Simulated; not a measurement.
# Carrier properties of AlPO4 (P6_422)

Consider the following.

```
AlO4P
1.0
    5.14135     0.00000     0.00000
   -2.57067     4.45254     0.00000
    0.00000     0.00000    11.30983
Al P O
3 3 12
Cartesian
  1.28534   2.22627   1.88497
 -1.28534   2.22627   9.42486
  2.57067   0.00000   5.65492
  2.57067   0.00000   0.00000
  1.28534   2.22627   7.53989
 -1.28534   2.22627   3.76994
  2.48841   2.58461   8.41589
 -0.99414   3.44733   4.64594
  1.65881   0.86272   0.87600
  0.08227   1.86793   8.41589
  3.56481   1.00521   4.64594
  0.91187   3.58982   0.87600
  1.57654   1.00521   6.66389
 -0.91187   3.58982  10.43383
  2.65294   2.58461   2.89394
  0.99414   3.44733   6.66389
  3.48254   0.86272  10.43383
 -0.08227   1.86793   2.89394
```

Computed with PBEsol, rigid bands (plane waves, PAW, scalar-relativistic). Geometry: cell and atoms relaxed with PBEsol.

The band gap is 5.50 eV and the electron conductivity mass (300 K, dilute) is 0.55 (x), 0.55 (y), 0.54 (z) mₑ. The hole conductivity mass (300 K, dilute) is 7.7 (x), 7.7 (y), 3.2 (z) mₑ and the effective density of states N_c (300 K) is 1.0e19 cm⁻³. The effective density of states N_v (300 K) is 1.2e21 cm⁻³ and the density-of-states mass, electrons comes out as 0.55 mₑ. The density-of-states mass, holes is 13.1 mₑ, the Seebeck coefficient, n-type 1e19 cm⁻³, 300 K comes out as -223 μV/K and the best n-type power factor at 300 K for τ = 10 fs (best axis; densities from 1e16 to 1e21 cm⁻³ tried, whether or not they can be reached) comes out as 3.1 μW/(cm·K²) at 3e19 cm⁻³. The Seebeck coefficient, p-type 1e19 cm⁻³, 300 K is 600 μV/K.

Rigid bands; masses and Seebeck coefficients take one relaxation time τ for all states and one kind of carrier; polarons and phonon drag are left out. Spin-orbit coupling is left out; where it splits the top of the valence band, N_v and the p-type Seebeck coefficient come out somewhat high without it.

Computed structure with no diffraction record at hand here (it may be known, metastable or hypothetical): AlPO4 (P6_422).
